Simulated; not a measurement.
Start from MgSe in the rock salt structure (space group Fm-3m, No. 225; a = 5.472 Å). Axes: x, y, z lie along the cube axes.

Structures relaxed with r2SCAN (PAW; 500 eV plane waves; without spin-orbit coupling).

Base:

Simulated powder pattern, Mo Kα, λ = 0.71073 Å (kinematic, ideal powder, no thermal factors, no anomalous dispersion; the 14 strongest lines at most, above 2 %, up to 2θ = 40°):

```tsv
2θ (°)	I/Imax (%)	hkl
12.92	50	(111)
14.93	100	(200)
21.17	77	(220)
24.88	26	(311)
26.00	28	(222)
30.11	13	(400)
32.89	11	(331)
33.77	37	(420)
37.10	27	(422)
39.44	8.7	(511)
```

The change: the symmetric strain tensor [-0.0011 0.0080 0.0092; 0.0080 0.0088 0.0051; 0.0092 0.0051 0.0126], atoms relaxed at fixed cell.

Where do the lines fall after the change?


Simulated powder pattern, Mo Kα, λ = 0.71073 Å (kinematic, ideal powder, no thermal factors, no anomalous dispersion; the 14 strongest lines at most, above 2 %, up to 2θ = 40°):

| 2θ (°) | I/Imax (%) | hkl |
|---|---|---|
| 12.64 | 39 | (111) |
| 12.87 | 37 | (1 -1 1) |
| 12.88 | 37 | (1 1 -1) |
| 12.94 | 36 | (-1 1 1) |
| 14.74 | 100 | (002) |
| 14.80 | 99 | (020) |
| 14.95 | 96 | (200) |
| 20.84 | 39 | (022) |
| 20.86 | 39 | (202) |
| 20.92 | 39 | (220) |
| 21.05 | 38 | (0 2 -2) |
| 21.24 | 37 | (2 0 -2) |
| 21.26 | 37 | (2 -2 0) |
| 25.44 | 22 | (222) |

The indices refer to the base's conventional cell; one index is shown for lines that coincide. The space group is now P-1 (No. 2).

Whether these cells are dynamically stable was not tested.
